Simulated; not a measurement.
## Ge: response to strain

The reference is Ge in the diamond structure (space group Fd-3m, No. 227; a = 5.674 Å).

Strains are applied to the cell and any free atomic positions relax.

All numbers come from r2SCAN (plane waves to 500 eV, PAW, without spin-orbit coupling).

```tsv
change	band gap	volume per atom
base	0.36 eV	22.84 Å³
isotropic strain +0.50 %	[?]	23.18 Å³
isotropic strain +1.00 %	0.07 eV	23.53 Å³
isotropic strain +1.50 %	zero	23.88 Å³
isotropic strain +2.00 %	zero	24.24 Å³
isotropic strain +2.50 %	zero	24.59 Å³
isotropic strain +3.00 %	zero	24.96 Å³
```

**Question.** Some entries are withheld; estimate them.

**Answer.** 
- isotropic strain +0.50 %, band gap: 0.21 eV

A case with no gap was solved on a k-mesh chosen for an insulator, which is coarse for it. Stability against distortions was not tested. The zero or small gap of Ge under isotropic strain +0.50 %, Ge under isotropic strain +1.00 %, Ge under isotropic strain +1.50 % and Ge under isotropic strain +2.00 % can change with the level of theory.

The program is an electronic-structure code.
